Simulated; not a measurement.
**Worked sum: energy of one spin order of Co (hcp, P6₃/mmc) over another**

We look at the energy of one spin order of Co (hcp, P6₃/mmc) over another. The value is E(A) − E(B), in meV per atom.

A: Co (hcp, P6₃/mmc), 2 atoms in the cell; spin state with PBE: parallel moments, net moment 3.2 μB a cell.
```yaml
crystal:
  lattice:
    - [2.49335, 0.00000, 0.00000]
    - [-1.24668, 2.15930, 0.00000]
    - [0.00000, 0.00000, 4.03685]
  atoms:
    - { symbol: Co, position: [0.33333, 0.66667, 0.75000] }
    - { symbol: Co, position: [0.66667, 0.33333, 0.25000] }
```

B: Co (hcp, P6₃/mmc), 2 atoms in the cell; spin state with PBE: run without spin. Conventional cell: a = b = 2.458 Å, c = 3.960 Å, α = β = 90.00°, γ = 120.00°.

The program with PAW potentials; structures come from PBE relaxations, nuclei static, no net charge. The program runs with its default PAW set. A dispersion term (D3(BJ), or D4 for r2SCAN) was computed beside these levels and is taken off wherever the name lacks it. No search over spin orders was made beyond those shown.

Total energies of the cells in eV, at zero smearing width. They compare only within one column; the weights balance every element.

```csv
cell,atoms,weight,PBE
A: Co (hcp),2,+1,-10252.30278
B: Co (hcp),2,−1,-10251.86858
```

PBE: (-10252.30278) − (-10251.86858) = -0.434 eV; dividing by 2 atoms gives -217 meV/atom.
